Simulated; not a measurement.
For PbI₂ (R-3m, No. 166; start mp-569595), LDA (plane waves, PAW) gives:

* **lattice parameter a**: 4.467 Å
* **c axis length**: 40.979 Å

Question: What does PBEsol (plane waves, PAW) give for the same quantities?

Answer: 
- lattice constant a: 4.541 Å (rises by 1.7 %)
- lattice parameter c: 42.692 Å (goes up by 4.2 %)

Changes are worked out from the printed values.

Unless a cell is named, each level is at its own relaxed cell (LDA 39.34, PBEsol 42.35 Å³/atom).

Levels without +SOC leave out spin–orbit coupling, which shifts energies and cells of such heavy elements.

Caveats: the relaxation could not lower the start's symmetry, so the cell can be a saddle point above a distorted one (LDA, PBEsol). The program's density-functional and Hartree–Fock values are scalar-relativistic unless marked +SOC, with PAW data made under PBE.

A start named mp-… is a Materials Project structure, which can be a computed phase never made.
